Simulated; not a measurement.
Consider the following.

```
CELL_PARAMETERS angstrom
     -0.03136     3.01095     3.01095
      3.01095    -0.03136     3.01095
      3.01095     3.01095    -0.03136
ATOMIC_POSITIONS crystal
  Zn 0.50093 0.50093 0.50093
  Te 0.24907 0.24907 0.24907
```

Level of theory: PBEsol with spin-orbit coupling, rigid bands (plane waves, PAW). Condition of this run: uniaxial stress along [111] of 1 GPa (compression positive) (the target of the relaxation). Cell: cell and atoms relaxed with PBEsol, then loaded as said.

Under this stress, holes conduct better along [111] than across it. Predict the conductivity mass (n e² τ/σ) of dilute holes at 300 K, with σ averaged over directions.

0.37 mₑ.

What conductivity effective mass do dilute electrons have at 300 K?

0.088 mₑ.

And the band gap?

0.94 eV at this level; semilocal functionals usually fall short of the measured gap.

Rigid bands, one relaxation time for all states, no polarons.
